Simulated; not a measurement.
Here is the system:

```
CELL_PARAMETERS angstrom
      3.55564     0.00000     0.00000
     -1.77782     3.07927     0.00000
      0.00000     0.00000     5.14731
ATOMIC_POSITIONS crystal
  Sn 0.00000 0.00000 0.00000
  S  0.33333 0.66667 0.28530
  S  0.66667 0.33333 0.71470
```

This is layered SnS₂ relaxed under a hydrostatic pressure of 7.5 GPa. No spin polarisation.

The values are results of plane-wave PAW DFT at the PBEsol-D3(BJ) level (unnamed code 420 eV), spin-orbit coupling left out, not measurements. Γ-centred 11×11×6 mesh, Fermi–Dirac width 0.05 eV.

Predict the band gap and width of the top valence band.


```json
{
 "band_gap": "0.34 eV",
 "width_of_the_top_valence_band": "3.36 eV"
}
```

Relaxations can't break the symmetry they start with, and stability was not tested.
